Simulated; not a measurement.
The parent structure is CuI in the zinc blende structure (space group F-43m, No. 216; a = 6.021 Å).

It is then changed as follows: full substitution I → Cl; the structure is relaxed again.

Levels (PAW, earlier PAW set): r2SCAN (500 eV, no spin-orbit coupling); HSE06+SOC (420 eV, with spin-orbit coupling).

The geometry is relaxed with r2SCAN.

| Quantity | Value |
|---|---|
| r2SCAN band gap | 0.96 eV |
| r2SCAN valence-band top at Γ | 0.00, 0.00, 0.00 eV |

### Question
Predict the band gap and valence-band top at Γ from HSE06+SOC.

### Answer
The band gap increases by 1.371 eV to 2.34 eV; the valence-band top at Γ (three highest Kramers pairs, from the VBM) changes from 0.00, 0.00, 0.00 eV to 0.00, -0.08, -0.08 eV.

Single points use the geometry relaxed with r2SCAN. Differences between runs with and without spin-orbit coupling are approximate. Whether these cells are dynamically stable was not tested. No Hubbard U is applied. The runs without spin-orbit coupling are not spin-polarised.
